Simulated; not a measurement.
Starting structure for the (110) surface of silicon in its 1x1 cell, relaxed from an ideal cut (the real face may reconstruct), outermost plane spacing 1.93 Å in the ideal cut.

```
CELL_PARAMETERS angstrom
      3.86787     0.00000     0.00000
      0.00000     5.47000     0.00000
      0.00000     0.00000    22.00000
ATOMIC_POSITIONS crystal
  Si 0.50000 0.50000 0.36814
  Si 0.00000 0.25000 0.36814
  Si 0.00000 0.00000 0.45605
  Si 0.50000 0.75000 0.45605
  Si 0.50000 0.50000 0.54395
  Si 0.00000 0.25000 0.54395
  Si 0.00000 0.00000 0.63186
  Si 0.50000 0.75000 0.63186
```

Computed with PBE (plane waves to 420 eV, PAW).

Set-up: 8 atoms, 5.8 Å thick at the start (thin: gaps and levels are the slab's own); mesh 7x5x1; 0.025 eV smearing; dipole correction on; all atoms relaxed; symmetry of the start imposed; no spin (no spin-polarised run to compare, though such a face may carry moments), no spin-orbit, no U.

Q: Which atoms move most when this structure relaxes, how far, and what energy is gained?

A: the energy falls by 0.14 eV. Moves over a fifth of the largest (Å, atoms counted from 1):

| atom | Δx | Δy | Δz |
|---|---|---|---|
| Si1 | 0.00 | -0.07 | 0.18 |
| Si2 | 0.00 | 0.07 | 0.18 |
| Si7 | 0.00 | -0.07 | -0.18 |
| Si8 | 0.00 | 0.07 | -0.18 |

Path of the relaxation:

| step | E − E_final (eV) | largest force component (eV/Å) |
|---|---|---|
| 1 | 0.136 | 0.456 |
| 2 | 0.052 | 0.214 |
| 3 | 0.006 | 0.092 |
| 4 | 0.000 | 0.032 |
| 5 | 0.000 | 0.009 |
